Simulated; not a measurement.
The reference is a 15-atom supercell of KNbO$_{3}$ in the cubic perovskite structure (space group Pm-3m, No. 221; a = 3.9962 Å) at its relaxed geometry.

The values are results of r2SCAN (PAW; 500 eV plane waves; without spin-orbit coupling), not measurements.

Base values:

The pressure is 0.0 GPa and the mean distance from the defect site to its nearest host atoms is 2.00 Å.

Modification: one Nb atom is replaced by Zr, atoms relaxed at fixed cell, starting from a slightly rattled geometry.

Task: Predict the new pressure, largest displacement of a host atom from its site in the perfect cell and mean distance from the defect site to its nearest host atoms.

Result: The pressure goes from zero to 9.1 GPa; the largest displacement of a host atom from its site in the perfect cell is 0.06 Å; the mean distance from the defect site to its nearest host atoms rises by 0.06 Å to 2.06 Å.

Other magnetic orders, which the real material may have, were not ruled out. In so small a cell the defect repeats every few ångströms: this is an ordered compound, not a dilute defect. The mesh was chosen for an insulator and is coarse for the gapless case. Seeded moments were not kept for Zr on a Nb site. No Hubbard U is applied, and correlation can decide whether such a compound is a metal. Many cubic perovskites are stable only at high temperature; tilts and polar distortions were not tested. The defect cell is spin-polarised and ends with 1.0 μB. This is not the structure that KNbO3 has at room temperature and ambient pressure.
